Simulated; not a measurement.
# Defect calculation: Ni on the Si site (Ni_Si) in beta Si3N4

Method: PBE, PAW (plane waves to 420 eV). A supercell of 84 sites (1×1×3 repeats of a cell of 28 atoms) was used; the energies come from a 2×2×2 shifted sampling of its zone. Site at the start: the Si(1) site. Energies of charged states are corrected for periodic images (point charge plus alignment at distant sites). Dielectric constants: PBE linear response of the host. Host gap at this level: 4.25 eV. These values are not converged in cell size to better than tenths of an eV. The semilocal functional narrows the gap, so deep levels can fall outside it. Spin–orbit coupling is left out, and no Hubbard U is applied to the open shells. Each state is the lowest found from its start.

Formation energies E_f are given with the Fermi level at the valence-band maximum. Chemical conditions: Si-rich (Δμ(Si) = 0.00 eV, Δμ(Ni) = -1.06 eV, bounded by fluorite-type NiSi2; only phases computed here count, gases as isolated molecules at 0 K). Reference phases: Ni: fcc Ni, ferromagnetic, Si: silicon.

Charges with a result: +1, 0, −1, −2. Others weren't obtained, and one of them could lie lower, also by skipping a charge.

```csv
charge,moment (μB),largest move off a lattice site (Å),image correction with alignment (eV),"E_f, Si-rich (eV)",above the lowest spin state (eV)
+1†,3.0,0.10,0.19,–,0.00
+1†,3.0,0.10,0.19,–,0.00
0,4.0,0.12,0.00,7.50,0.00
0,not spin-polarised,0.18,0.00,7.95,0.45
−1,3.0,0.15,0.17,7.96,0.00
−1,3.0,0.15,0.17,7.96,0.00
−2,2.0,0.20,0.79,10.19,0.00
−2†,not spin-polarised,0.18,0.80,–,0.82
```

† Not settled in this cell, so no level is given: charge +1: a level filled in part, level within 0.1 eV of a band edge or past it.

Starting moments that weren't kept: charge +1 began with 5 μB and ended with 3.0; charge +1 began with 1 μB and ended with 3.0; charge −1 began with 1 μB and ended with 3.0.

Transition levels above the valence-band maximum: ε(0/−1) = 0.46 eV; ε(−1/−2) = 2.23 eV. With a charge missing or unsettled, these needn't be thermodynamic levels.

Flagged in the runs: a doubtful potential alignment, a host whose relaxation on this sampling wasn't shown to rest.

All states together cost about 5 core-hours (a rough figure).
